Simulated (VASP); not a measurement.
# Ge: energy against strain

Ge (diamond, Fd-3m, 22.725 Å³/atom in the unstrained cell, which is slightly smaller than this level's equilibrium cell, so the energy first falls under tension; cube axes along x, y and z) under an equal strain ε along x and y, with z held. r2SCAN in VASP (plane waves, PAW), 480 eV, 10×10×10 Γ-centred mesh, Gaussian smearing 0.05 eV; ions are relaxed, or left where forces stay under 0.02 eV/Å, within the symmetry of each cell.

Here s stands for strain and y for E less E0.

```csv
strain (%),E less E0 (meV/atom)
-1.50,7.90
-1.00,4.01
-0.50,1.33
0.00,0.00
0.50,-0.07
1.00,1.06
1.50,3.30
3.00,?
```

Q: Fit y against s with a parabola, and predict the withheld value at s = 3.00.

A: Least squares gives y = 0.018 - 1.5071·s + 2.4867·s². Residuals (row less fit): 0.026, -0.002, -0.063, -0.018, 0.044, 0.062, -0.052; standard error 0.058 (degrees of freedom: 4). Twice the quadratic coefficient over the volume, 2 × 2.4867 meV × 10⁴ × 0.1602 / 22.725 Å³, is the elastic constants 2(C11 + C12) = 351 ± 4 GPa (± standard error of the fit, which holds the terms cut off). At the withheld row, y = 0.018 - 1.5071 × 3.0 + 2.4867 × 3.0² = 17.877 meV/atom. The calculation gives 16.09 meV/atom, 1.787 meV/atom below the prediction (11.1 % of the range of y with the withheld row counted). The row lies outside the fitted rows, so this is an extrapolation. From the scatter of the fitted rows alone, a prediction at this place has a standard error of 0.223 meV/atom, so the miss is 8.0 times that.

A polynomial of degree 3 through the 12 other runs of the series gives 16.11 there, so most of the miss is curvature that the fit leaves out. This level leaves no gap over 0.05 eV at strain 1.50 %. Rows are the converged runs of the series near zero and its far end; series whose fitted rows scatter by over a few per cent of the range, as at a crossing or softening among them, aren't shown in this form, nor equations of state whose B0' disagrees with the runs' pressures. Most that stay on the fit to the last digits aren't either.
